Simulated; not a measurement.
Start from CdTe in the rock salt structure (space group Fm-3m, No. 225; a = 6.024 Å; a model cell; relaxed with 0.1 eV smearing).

Method: PBE-D3(BJ) (PAW, without spin-orbit coupling).

Base values:

| Item | Value |
|---|---|
| Pressure | 0.0 GPa |
| Band gap | zero |

Now apply this change: every lattice vector is stretched by 4.18 %, atoms relaxed at fixed cell.

**Question.** How does this affect the energy relative to the base?

**Answer.** The energy increases by 62 meV/atom.

**Question.** How does this affect the pressure?

**Answer.** The pressure goes from zero to -4.9 GPa.

**Question.** How does this affect the band gap?

**Answer.** The band gap is still zero.

The cells carry an imposed strain or load. Whether these cells are dynamically stable was not tested. The base started in Pnma and relaxed to Fm-3m at this level. The final runs are not spin-polarised. This is not the structure that CdTe has at room temperature and ambient pressure.
